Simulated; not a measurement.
# (GaSb)7/(HgTe)7 zinc blende (110) superlattice on HgTe (the substrate's cell is 0.1 % off cubic on its mesh, so the two in-plane strains differ)

A (110) superlattice of 7 layers of GaSb and 7 of HgTe (both in the zinc blende type), in-plane lattice that of HgTe; the cell holds Ga7Sb7Hg7Te7.

Levels used, each named beside its values: PBE (plane waves to 420 eV, PAW); HSE06 (plane waves to 420 eV, PAW). Geometries and values that name no level are of the first. No spin–orbit coupling; with elements this heavy it can move edges by tenths of an eV. Its k-point mesh 7×5×1, Fermi–Dirac width 0.01 eV. HSE06 ran on meshes of its own (4×3×1); its edges and gaps are taken over the mesh and over extra points off it, mostly where PBE has its edges.

period: 31.40 Å
in-plane lattice vector: 4.705 Å
PBE gap of the superlattice over the mesh and listed points off it: under 0.05 eV
HSE06 gap of the superlattice over the mesh and listed points off it: under 0.05 eV

```yaml
crystal:
  lattice:
    - [4.70479, 0.00000, 0.00000]
    - [0.00000, 6.64618, 0.00000]
    - [0.00000, 0.00000, 31.40401]
  atoms:
    - { symbol: Ga, position: [0.00000, 0.99395, 0.99900] }
    - { symbol: Sb, position: [0.50000, 0.22353, 0.99902] }
    - { symbol: Ga, position: [0.50000, 0.48464, 0.06580] }
    - { symbol: Sb, position: [0.00000, 0.72363, 0.06508] }
    - { symbol: Ga, position: [0.00000, 0.98549, 0.13319] }
    - { symbol: Sb, position: [0.50000, 0.22632, 0.13373] }
    - { symbol: Ga, position: [0.50000, 0.48548, 0.20154] }
    - { symbol: Sb, position: [0.00000, 0.72612, 0.20154] }
    - { symbol: Ga, position: [0.00000, 0.98549, 0.26988] }
    - { symbol: Sb, position: [0.50000, 0.22632, 0.26935] }
    - { symbol: Ga, position: [0.50000, 0.48464, 0.33728] }
    - { symbol: Sb, position: [0.00000, 0.72363, 0.33799] }
    - { symbol: Ga, position: [0.00000, 0.99395, 0.40407] }
    - { symbol: Sb, position: [0.50000, 0.22353, 0.40405] }
    - { symbol: Hg, position: [0.50000, 0.49717, 0.47192] }
    - { symbol: Te, position: [0.00000, 0.76762, 0.47631] }
    - { symbol: Hg, position: [0.00000, 0.02554, 0.55162] }
    - { symbol: Te, position: [0.50000, 0.27483, 0.55192] }
    - { symbol: Hg, position: [0.50000, 0.52260, 0.62691] }
    - { symbol: Te, position: [0.00000, 0.77241, 0.62632] }
    - { symbol: Hg, position: [0.00000, 0.02139, 0.70154] }
    - { symbol: Te, position: [0.50000, 0.27154, 0.70154] }
    - { symbol: Hg, position: [0.50000, 0.52260, 0.77616] }
    - { symbol: Te, position: [0.00000, 0.77241, 0.77675] }
    - { symbol: Hg, position: [0.00000, 0.02554, 0.85145] }
    - { symbol: Te, position: [0.50000, 0.27483, 0.85115] }
    - { symbol: Hg, position: [0.50000, 0.49717, 0.93115] }
    - { symbol: Te, position: [0.00000, 0.76762, 0.92676] }
```
